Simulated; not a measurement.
Take BAs in the zinc blende structure (space group F-43m, No. 216; a = 4.768 Å) as the base. Axes: x, y, z lie along the cube axes.

Computed with PBEsol (PAW; 420 eV plane waves; spin-orbit coupling left out).

The change: an isotropic linear strain of −2.50 %; the atoms relax in the strained cell.

**Question.** Predict the stress tensor and what it implies for the stiffness.

**Answer.** Stress of the strained cell less that of the base (GPa, compression positive):
```
  12.44    0.00    0.00
   0.00   12.44    0.00
   0.00    0.00   12.44
```

Then B = −ΔP/(ΔV/V₀) with ΔV/V₀ = -0.0731 gives secant stiffness values (nonlinear terms included at this strain): B ≈ 170 GPa.

As a check, the harmonic strain energy −½ V₀ Δσ:ε is 39 meV/atom; the computed energy rise is 36 meV/atom.

No phonon test of stability was made.
